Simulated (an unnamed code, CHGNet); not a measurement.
## PbSe (Cmcm, No. 63; start mp-1063670; not the rocksalt phase that is stable at ambient conditions): properties by level of theory

```csv
level (code),volume per atom (Å³/atom),formation enthalpy (eV/atom)
CHGNet-r²SCAN (CHGNet),30.34,-0.666
LDA (unnamed code),26.69,…
PBE (unnamed code),30.19,-0.515
PBEsol (unnamed code),27.62,…
PBE-D3(BJ) (unnamed code),28.06,-0.518
PBE-D4 (unnamed code),28.06,-0.521
```

Question: What belongs in the gaps?

Answer: 
- LDA (unnamed code), formation enthalpy (eV/atom): -0.478
- PBEsol (unnamed code), formation enthalpy (eV/atom): -0.488

Caveats: the PBE-D4 relaxation kept the PBE-D3(BJ) cell unchanged, so their equal volumes are no independent agreement. That shared cell came with a warning that an interatomic distance lies near a switch of the dispersion term, which can move the cell. The relaxation could not lower the start's symmetry, so the cell can be a saddle point above a distorted one (CHGNet-r²SCAN, LDA, PBE, PBEsol, PBE-D3(BJ), PBE-D4). The unnamed code's density-functional and Hartree–Fock values are scalar-relativistic unless marked +SOC, with PAW data made under PBE.

A start named mp-… is a Materials Project structure, which can be a computed phase never made.
